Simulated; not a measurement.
Consider IrO2 in the rutile structure (space group P4_2/mnm, No. 136; a = 4.5293 Å, c = 3.1799 Å). Axes: x, y, z lie along a, b, c of the conventional cell.

Method: PBE, PAW, 420 eV (spin-orbit coupling left out), earlier PAW set.

For the base:

| Property | Result |
|---|---|
| Pressure | 0.0 GPa |
| Shortest interatomic distance | 1.976 Å |
| Band gap | zero |

The change: the symmetric strain tensor [0.0011 -0.0057 0.0066; -0.0057 -0.0016 0.0011; 0.0066 0.0011 -0.0094], atoms relaxed at fixed cell.

Problem. What happens to the pressure, energy relative to the base, shortest interatomic distance and band gap?

Solution. The pressure (mean of the normal stresses, compression positive) goes from zero to 3.3 GPa; the energy rises by 3.5 meV/atom; the shortest interatomic distance shrinks by 0.0154 Å (1.976 Å → 1.960 Å); the band gap stays zero.

Without a gap, meshes like the base's 10×10×15 leave anisotropic stresses uncertain by several tenths of a GPa, and small strain energies with them. Stability against distortions was not tested. No Hubbard U is applied, and correlation can decide whether such a compound is a metal. The final runs are not spin-polarised.
